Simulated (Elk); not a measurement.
## Short convergence ladders for ZnS (R3m, 2 atoms in the cell)

```
CELL_PARAMETERS angstrom
      0.00000     2.71853     2.71853
      2.71853     0.00000     2.71853
      2.71853     2.71853     0.00000
ATOMIC_POSITIONS crystal
  Zn 0.00531 0.00531 0.00531
  S  0.25000 0.25000 0.25000
```

Base method: PBE, all-electron FP-LAPW, Elk's shipped species files, APW+lo basis with extra local orbitals in Elk.

Base settings: xctype = 20; rgkmax = 7.5; stype = 3; swidth = 0.000734986 Ha; ngridk = 3 3 3; gmaxvr = 14 1/bohr; nxlo = 2; lorbcnd = true; rmtscf = 0.89; lmaxi = 3.

**The density cutoff**

The second cell is the first with its lattice scaled by 0.98.

The mesh stays at the base's, so the ladder's end is converged at best in this setting alone.

Only quantities that move along the ladder and can be compared are tabulated; the gap is left out on so coarse a mesh.

| gmaxvr | free energy less the last step's (meV/atom) | energy of the compressed cell less the first (meV/atom) |
|---|---|---|
| 7.3 1/bohr | -6.29 | 29.23 |
| 8.2 1/bohr | -2.38 | 30.28 |
| 9 1/bohr | -0.70 | 30.36 |
| 10.4 1/bohr | 0.10 | 30.15 |
| 11.6 1/bohr | -0.11 | 30.10 |
| 12.7 1/bohr | -0.07 | 30.11 |
| 14 1/bohr | -0.06 | 30.16 |
| 14.7 1/bohr | 0.00 | 30.17 |

Coarsest gmaxvr that holds the energy of the compressed cell less the first within 0.5 meV/atom of the last step, with all finer ones: 8.2 1/bohr; the step before is off by 0.94 meV/atom.

Coarsest gmaxvr that holds the free energy within 1 meV/atom of the last step, with all finer ones: 9 1/bohr; the step before is off by 2.4 meV/atom.

The energy difference between the two cells stays within 1 meV/atom of the last step's from 7.3 1/bohr on, the total only from 9 1/bohr on: much of the error is common to both cells and cancels.

**The setting lmaxapw**

The mesh stays at the base's, so the ladder's end is converged at best in this setting alone.

Only quantities that move along the ladder and can be compared are tabulated; the gap is left out on so coarse a mesh.

| lmaxapw | free energy less the last step's (meV/atom) |
|---|---|
| 6 | -8.69 |
| 7 | -2.84 |
| 9 | -0.12 |
| 10 | -0.02 |
| 12 | 0.00 |
| 14 | 0.00 |

Coarsest lmaxapw that holds the free energy within 2 meV/atom of the last step, with all finer ones: 9; the step before is off by 2.8 meV/atom.

On the base run: the starting cell has typed, rounded lattice constants, without a prior relaxation at this level. Its lattice was rescaled by up to half a per cent. One atom was moved a little off its site on purpose. Values depend on the basis (sphere radii, cutoffs, local orbitals), which need not be converged.

Left out of this page: 2 runs of the series outside the window shown, repeating another row's setting, or not comparable.
